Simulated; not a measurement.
**PbTiO₃ (space group P4mm, No. 99)**

```
CELL_PARAMETERS angstrom
      3.84192     0.00000     0.00000
      0.00000     3.84192     0.00000
      0.00000     0.00000     4.48707
ATOMIC_POSITIONS crystal
  Ti 0.50000 0.50000 0.47506
  Pb 0.00000 0.00000 0.02361
  O  0.50000 0.50000 0.86311
  O  0.50000 0.00000 0.37211
  O  0.00000 0.50000 0.37211
```

Level of theory: r2SCAN, scalar-relativistic without spin-orbit coupling. k-mesh 9×9×8 (Γ-centred); smearing 0.05 eV (Fermi–Dirac).

```json
{
  "volume_per_atom": "13.25 Å³",
  "density": "7.60 g/cm³",
  "band_gap": "2.15 eV, indirect, X → Z",
  "total_energy": "-3227.182 eV/atom (σ→0; compares only within this code and set-up)"
}
```

With Pb present, leaving out spin-orbit coupling can change the band edges. Whether these cells are dynamically stable was not tested. The final runs are not spin-polarised.
